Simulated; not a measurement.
# Effective masses and thermopower of BeSe under load (space group F-43m)

Given:

```xyz
2
Lattice="0.0000 2.4939 2.4939 2.4939 0.0000 2.4939 2.4939 2.4939 0.0000" Properties=species:S:1:pos:R:3 pbc="T T T"
Be     0.0000     0.0000     0.0000
Se     1.2470     1.2470     1.2470
```

Level of theory: r2SCAN with spin-orbit coupling, rigid bands (plane waves, PAW). Condition of this run: hydrostatic pressure 10 GPa (the target of the relaxation). Geometry: cell and atoms relaxed with r2SCAN, then loaded as said.

```
Item                                                                                                                                                          Result
---------------------------------------------------------------------------------------------------------------------------------------  ---------------------------
band gap                                                                                                                                                     2.74 eV
electron conductivity mass (300 K, dilute)                                                                                                                   0.34 mₑ
hole conductivity mass (300 K, dilute)                                                                                                                       0.53 mₑ
effective density of states N_c (300 K)                                                                                                                  1.8e19 cm⁻³
effective density of states N_v (300 K)                                                                                                                  2.1e19 cm⁻³
density-of-states mass, electrons                                                                                                                            0.81 mₑ
density-of-states mass, holes                                                                                                                                0.90 mₑ
Seebeck coefficient, n-type 1e19 cm⁻³, 300 K                                                                                                               -266 μV/K
best n-type power factor at 300 K for τ = 10 fs (best axis; densities from 1e16 to 1e21 cm⁻³ tried, whether or not they can be reached)  8.3 μW/(cm·K²) at 1e20 cm⁻³
Seebeck coefficient, p-type 1e19 cm⁻³, 300 K                                                                                                                283 μV/K
best p-type power factor at 300 K for τ = 10 fs (best axis; densities from 1e16 to 1e21 cm⁻³ tried, whether or not they can be reached)  7.0 μW/(cm·K²) at 1e20 cm⁻³
```

Rigid bands; masses and Seebeck coefficients take one relaxation time τ for all states and one kind of carrier; polarons and phonon drag are left out.
